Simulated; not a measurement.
The parent structure is MoS2 in the 2H-MoS2 type structure (space group P6_3/mmc, No. 194; a = 3.109 Å, c = 11.709 Å; layered, stacked along the Cartesian z axis).

Now apply this change: a free-standing slab of 2 layers (6 atoms, 3 a layer) is cut normal to the stacking axis, with 15 Å of vacuum and the in-plane cell relaxed.

Levels (PAW): PBEsol-D3(BJ) (420 eV, no SOC); r2SCAN (500 eV, no spin-orbit coupling).

The geometry is relaxed with PBEsol-D3(BJ).

| Quantity | Result |
|---|---|
| PBEsol-D3(BJ) gap character | indirect, Γ → K–Γ (44 % along) |
| PBEsol-D3(BJ) width of the top valence band | 1.60 eV |
| PBEsol-D3(BJ) band gap | 1.02 eV |

With r2SCAN at the same geometry, the gap character stays indirect, Γ → K–Γ (44 % along); the width of the top valence band rises by 0.02 eV, from 1.60 eV to 1.62 eV; the band gap grows by 0.167 eV (1.02 eV → 1.18 eV).

Single points use the geometry relaxed with PBEsol-D3(BJ). Whether these cells are dynamically stable was not tested. Labels are those of the standard path for the cell's own space group.
